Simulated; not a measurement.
ZnS, response to strain

Start from ZnS in the zinc blende structure (space group F-43m, No. 216; a = 5.389 Å). Axes: x, y, z lie along the cube axes.

Strains are applied to the cell and any free atomic positions relax; under biaxial strain the out-of-plane vector relaxes too.

Computed with r2SCAN, PAW, 500 eV (spin-orbit coupling left out).

Notes on the quantities. in-plane stress: mean in-plane stress (compression positive).

| change | in-plane stress | electron mass | ratio −ε⊥/ε∥ |
|---|---|---|---|
| base | – | 0.19 mₑ (at Γ) | – |
| biaxial strain −2.50 %, plane normal [111], relaxed out of plane | +4.3 GPa | 0.17 mₑ out of plane, 0.22 mₑ in plane (at Γ) | 0.64 |
| biaxial strain −2.08 %, plane normal [111], relaxed out of plane | +3.6 GPa | 0.17 mₑ out of plane, 0.21 mₑ in plane (at Γ) | 0.64 |
| biaxial strain −1.67 %, plane normal [111], relaxed out of plane | +2.8 GPa | 0.18 mₑ out of plane, 0.21 mₑ in plane (at Γ) | 0.64 |
| biaxial strain −1.25 %, plane normal [111], relaxed out of plane | +2.1 GPa | 0.18 mₑ out of plane, 0.20 mₑ in plane (at Γ) | 0.63 |
| biaxial strain −0.83 %, plane normal [111], relaxed out of plane | +1.4 GPa | 0.19 mₑ out of plane, 0.20 mₑ in plane (at Γ) | 0.63 |
| biaxial strain −0.42 %, plane normal [111], relaxed out of plane | +0.7 GPa | 0.19 mₑ (at Γ) | – |

The levels and masses belong to the bands next to the band gap. Masses are band curvatures over ±0.01 Å⁻¹ around the edge. Stability against distortions was not tested.
